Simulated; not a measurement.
A run: MoSe2 with a change (strain tensor (xx, yy, zz, yz, xz, xy) = (+0.45, +3.31, −0.99, −0.63, +1.74, −0.15) %); r2SCAN+rVV10, PAW, 500 eV (scalar-relativistic without spin-orbit coupling).

Input:

Input:
```yaml
crystal:
  lattice:
    - [3.3202804133, -0.0047928389, 0.0575140659]
    - [-1.6642909268, 2.9597129823, -0.0466480682]
    - [0.2278657918, -0.0818483448, 12.9660873853]
  atoms:
    - { symbol: Mo, position: [0.3333333333, 0.6666666667, 0.25] }
    - { symbol: Mo, position: [0.6666666667, 0.3333333333, 0.75] }
    - { symbol: Se, position: [0.3333333333, 0.6666666667, 0.623443131] }
    - { symbol: Se, position: [0.6666666667, 0.3333333333, 0.123443131] }
    - { symbol: Se, position: [0.6666666667, 0.3333333333, 0.376556869] }
    - { symbol: Se, position: [0.3333333333, 0.6666666667, 0.876556869] }
basis: { ecutwfc: 500, ecutrho_ratio: 4, xc_grid: 4, fft_grid_basis: typed }
kpoints: { mp_grid: { grid: [11, 11, 3] } }
hamiltonian:
  xc: r2scan
  dispersion: rvv10
  pseudopotentials: { kind: paw }
scf: { occupations: { method: fermi_dirac, width: 0.05 }, convergence: { dr2_threshold: 0.0000000006 } }
relax: { f_tol: 0.005, max_steps: 50 }
output: { forces: true, stress: true }
checkpoint: { write: state.ck, write_every: 1000 }
```

Output (explanatory and most iteration lines left out):

```
Relaxation: its limit of steps is 50 (relax.max_steps)
Pseudopotential: Mo, paw, valence charge 14
Pseudopotential: Se, paw, valence charge 16
Crystal: 6 atoms, lattice volume = 127.272 Å³
Basis set: ecut = 500 eV, 3223 PW (Γ), exchange–correlation on 100×100×384 points (64 copies of the dense FFT grid, shifted against one another)
Bands: 56, of which v1, the nominal top of the filled ones, is band 46 counted from 1 (45 counted from 0)
Symmetry: 2 space group operations
Space group: P-1 (ITA 2), of the structure as read, at distance tolerance 5.0e-5 Å
k-points: 182 of 363
Functional: x = r2scan, c = r2scan + rvv10(b = 11.95, C = 0.0093); τ floored in thin density (d = 2e-4 eV/Å³)
SCF iter   1: F=—  HF=-31843.936464 eV  |F-HF|=—  |Δ(HF+E_count)|=         —  Δρ=1.34e-2  dr2=5.38e-1  dr2_τ=7.25e-2  ethr=1.77e-3  ⟨swp⟩=6.4  Hψ=36163  notcnv=0
SCF iter   2: F=—  HF=-31843.954857 eV  |F-HF|=—  |Δ(HF+E_count)|=   1.84e-2  Δρ=6.01e-3  dr2=6.00e-2  dr2_τ=2.86e-2  ethr=5.84e-4  ⟨swp⟩=2.6  Hψ=16487  notcnv=0  defer=364
SCF 1 converged in 10 iterations: F = -31843.958835 eV  dr2 = 7.70e-11
relax step   1: F+E_penalty+E_count = -31843.95883479 eV  Δ(F+E_penalty+E_count) = +0.000e0 eV  max|allowed force component| = 4.507e-1 eV/Å  Δτ_max = 0.0000 Å  (10 SCF iters, accepted)
Crystal: 6 atoms, lattice volume = 127.272 Å³
SCF iter   1: F=—  HF=-31843.868147 eV  |F-HF|=—  |Δ(HF+E_count)|=         —  Δρ=5.63e-3  dr2=2.14e-2  dr2_τ=2.38e-1  ethr=2.32e-5  ⟨swp⟩=1.5  Hψ=33320  notcnv=0  defer=364
SCF iter   2: F=—  HF=-31843.994031 eV  |F-HF|=—  |Δ(HF+E_count)|=   1.26e-1  Δρ=3.49e-3  dr2=8.62e-3  dr2_τ=5.57e-4  ethr=2.32e-5  ⟨swp⟩=2.0  Hψ=19656  notcnv=0  defer=364
SCF 2 converged in 10 iterations: F = -31843.998426 eV  dr2 = 3.31e-10
relax step   2: F+E_penalty+E_count = -31843.99842609 eV  Δ(F+E_penalty+E_count) = -3.959e-2 eV  max|allowed force component| = 2.566e-1 eV/Å  Δτ_max = 0.1119 Å  (10 SCF iters, accepted)
Crystal: 6 atoms, lattice volume = 127.272 Å³
SCF iter   1: F=—  HF=-31844.000307 eV  |F-HF|=—  |Δ(HF+E_count)|=         —  Δρ=1.99e-3  dr2=2.90e-3  dr2_τ=2.92e-2  ethr=2.69e-5  ⟨swp⟩=4.0  Hψ=26534  notcnv=0  defer=364
SCF iter   2: F=—  HF=-31844.014854 eV  |F-HF|=—  |Δ(HF+E_count)|=   1.45e-2  Δρ=1.20e-3  dr2=1.07e-3  dr2_τ=7.77e-5  ethr=3.16e-6  ⟨swp⟩=2.0  Hψ=21653  notcnv=0  defer=364
SCF 3 converged in 10 iterations: F = -31844.015414 eV  dr2 = 4.60e-11
relax step   3: F+E_penalty+E_count = -31844.01541383 eV  Δ(F+E_penalty+E_count) = -1.699e-2 eV  max|allowed force component| = 1.762e-2 eV/Å  Δτ_max = 0.0421 Å  (10 SCF iters, accepted)
Crystal: 6 atoms, lattice volume = 127.272 Å³
SCF iter   1: F=—  HF=-31844.013593 eV  |F-HF|=—  |Δ(HF+E_count)|=         —  Δρ=3.63e-4  dr2=8.56e-5  dr2_τ=3.49e-3  ethr=7.46e-7  ⟨swp⟩=2.7  Hψ=23446  notcnv=0  defer=364
SCF iter   2: F=—  HF=-31844.015453 eV  |F-HF|=—  |Δ(HF+E_count)|=   1.86e-3  Δρ=2.67e-4  dr2=4.93e-5  dr2_τ=4.15e-6  ethr=9.30e-8  ⟨swp⟩=2.0  Hψ=20203  notcnv=0  defer=364
SCF 4 converged in 9 iterations: F = -31844.015476 eV  dr2 = 5.35e-11
relax step   4: F+E_penalty+E_count = -31844.01547625 eV  Δ(F+E_penalty+E_count) = -6.242e-5 eV  max|allowed force component| = 5.701e-3 eV/Å  Δτ_max = 0.0049 Å  (9 SCF iters, accepted)
Crystal: 6 atoms, lattice volume = 127.272 Å³
SCF iter   1: F=—  HF=-31844.015244 eV  |F-HF|=—  |Δ(HF+E_count)|=         —  Δρ=1.37e-4  dr2=1.77e-5  dr2_τ=4.45e-4  ethr=1.07e-7  ⟨swp⟩=2.5  Hψ=21877  notcnv=0  defer=363
SCF iter   2: F=—  HF=-31844.015478 eV  |F-HF|=—  |Δ(HF+E_count)|=   2.34e-4  Δρ=9.55e-5  dr2=6.82e-6  dr2_τ=5.07e-7  ethr=1.92e-8  ⟨swp⟩=2.0  Hψ=20203  notcnv=0  defer=363
SCF 5 converged in 7 iterations: F = -31844.015481 eV  dr2 = 5.88e-10
relax step   5: F+E_penalty+E_count = -31844.01548140 eV  Δ(F+E_penalty+E_count) = -5.146e-6 eV  max|allowed force component| = 1.600e-4 eV/Å  Δτ_max = 0.0015 Å  (7 SCF iters, accepted)
Crystal: 6 atoms, lattice volume = 127.272 Å³
SCF iter   1: F=—  HF=-31844.015481 eV  |F-HF|=—  |Δ(HF+E_count)|=         —  Δρ=4.85e-7  dr2=5.88e-10  dr2_τ=3.57e-11  ethr=1.00e-12  ⟨swp⟩=2.4  Hψ=36609  notcnv=0  defer=326
SCF iter   2: F=-31844.015481 eV  HF=-31844.015481 eV  |F-HF|=1.46e-11  |Δ(HF+E_count)|=  1.46e-11  Δρ=2.82e-7  dr2=1.54e-10  dr2_τ=1.41e-11  ethr=1.00e-12  ⟨swp⟩=4.0  Hψ=28944  notcnv=0
SCF 6 converged in 2 iterations: F = -31844.015481 eV  dr2 = 1.54e-10
SCF converged after 2 iterations
Free energy (F): -31844.015481 eV
Internal energy: -31844.015475 eV  (E = F + TS)
E sigma→0 (E₀):  -31844.015478 eV
Entropy (-TS):   -0.000007 eV (-0.001 meV/atom)
Fermi energy:    11.912267 eV
--- Forces (eV/Å), atoms counted from 1 ---
  atom   1  Mo    -0.00003124     0.00016037     0.00015793
  atom   2  Mo     0.00003124    -0.00016037    -0.00015793
  atom   3  Se    -0.00001548    -0.00006938     0.00001228
  atom   4  Se    -0.00005082     0.00006200     0.00015470
  atom   5  Se     0.00001548     0.00006938    -0.00001228
  atom   6  Se     0.00005082    -0.00006200    -0.00015470
--- Stress (GPa, compression-positive) ---
       -2.134651       0.182149      -0.472197
        0.182150      -5.580467       0.207583
       -0.472197       0.207583       0.175059
  P = ⅓ Tr σ = -2.5134 GPa (-25.134 kbar)
--- Relaxed structure (5 steps of the walk, 5 accepted, 0 SCFs on fresh bases) ---
  atoms:
    - { symbol: Mo, position: [0.33440079363314806, 0.658373135355651, 0.2501569947952722] }
    - { symbol: Mo, position: [0.6655992063668519, 0.34162686464434894, 0.7498430052047278] }
    - { symbol: Se, position: [0.3473554603039961, 0.6716636061515743, 0.6236005077843165] }
    - { symbol: Se, position: [0.6790570785867184, 0.315424775025945, 0.12391619918476827] }
    - { symbol: Se, position: [0.6526445396960038, 0.32833639384842556, 0.3763994922156835] }
    - { symbol: Se, position: [0.32094292141328146, 0.6845752249740549, 0.8760838008152319] }
```

No phonon test of stability was made. The cell was made from MoSe$_{2}$ in the 2H-MoS2 type structure (space group P6_3/mmc, No. 194; layered, stacked along the Cartesian z axis) by this change: strain tensor (xx, yy, zz, yz, xz, xy) = (+0.45, +3.31, −0.99, −0.63, +1.74, −0.15) %.
